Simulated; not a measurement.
A structure of (Ti,Zr)O2 alloy cell TiZrO4 (rutile start) off equilibrium:

```yaml
crystal:
  lattice:
    - [4.79029, 4.79029, 0.00000]
    - [-4.79456, 4.79456, 0.00000]
    - [0.00000, 0.00000, 6.26022]
  atoms:
    - { symbol: Zr, position: [0.00000, 0.00000, 0.99356] }
    - { symbol: Ti, position: [0.00000, 0.00000, 0.49232] }
    - { symbol: Zr, position: [0.50000, 0.50000, 0.00644] }
    - { symbol: Ti, position: [0.50000, 0.50000, 0.50768] }
    - { symbol: Ti, position: [0.50000, 0.00000, 0.26288] }
    - { symbol: Zr, position: [0.50000, 0.00000, 0.74981] }
    - { symbol: Zr, position: [0.00000, 0.50000, 0.25019] }
    - { symbol: Ti, position: [0.00000, 0.50000, 0.73712] }
    - { symbol: O, position: [0.31002, 0.00000, 0.01692] }
    - { symbol: O, position: [0.29844, 0.00000, 0.48558] }
    - { symbol: O, position: [0.81003, 0.50000, 0.98308] }
    - { symbol: O, position: [0.79844, 0.50000, 0.51442] }
    - { symbol: O, position: [0.50000, 0.30044, 0.26676] }
    - { symbol: O, position: [0.50000, 0.30826, 0.73704] }
    - { symbol: O, position: [0.00000, 0.80826, 0.26296] }
    - { symbol: O, position: [0.00000, 0.80044, 0.73324] }
    - { symbol: O, position: [0.50000, 0.69956, 0.26676] }
    - { symbol: O, position: [0.50000, 0.69174, 0.73704] }
    - { symbol: O, position: [0.00000, 0.19174, 0.26296] }
    - { symbol: O, position: [0.00000, 0.19956, 0.73324] }
    - { symbol: O, position: [0.68997, 0.00000, 0.01692] }
    - { symbol: O, position: [0.70156, 0.00000, 0.48558] }
    - { symbol: O, position: [0.18997, 0.50000, 0.98308] }
    - { symbol: O, position: [0.20156, 0.50000, 0.51442] }
```

All values below come from PBE (plane waves to 420 eV, PAW). Spin–orbit coupling is left out; the runs are not spin-polarised. Its k-point mesh 4×4×4, Fermi–Dirac width 0.01 eV.

Question: What forces act on the atoms (eV/Å, in the order given), and what is the pressure?

Answer: 
| atom | Fx | Fy | Fz |
|---|---|---|---|
| Zr1 | 0.000 | 0.000 | -0.111 |
| Ti2 | 0.000 | 0.000 | 0.190 |
| Zr3 | 0.000 | 0.000 | 0.111 |
| Ti4 | 0.000 | 0.000 | -0.190 |
| Ti5 | 0.000 | 0.000 | -0.270 |
| Zr6 | 0.000 | 0.000 | 0.203 |
| Zr7 | 0.000 | 0.000 | -0.203 |
| Ti8 | 0.000 | 0.000 | 0.270 |
| O9 | -0.015 | -0.015 | -0.180 |
| O10 | 0.331 | 0.331 | 0.114 |
| O11 | -0.015 | -0.015 | 0.180 |
| O12 | 0.331 | 0.331 | -0.114 |
| O13 | -0.306 | 0.306 | -0.102 |
| O14 | -0.010 | 0.010 | 0.088 |
| O15 | -0.010 | 0.010 | -0.088 |
| O16 | -0.306 | 0.306 | 0.102 |
| O17 | 0.306 | -0.306 | -0.102 |
| O18 | 0.010 | -0.010 | 0.088 |
| O19 | 0.010 | -0.010 | -0.088 |
| O20 | 0.306 | -0.306 | 0.102 |
| O21 | 0.015 | 0.015 | -0.180 |
| O22 | -0.331 | -0.331 | 0.114 |
| O23 | 0.015 | 0.015 | 0.180 |
| O24 | -0.331 | -0.331 | -0.114 |

Pressure: -2.87 GPa.
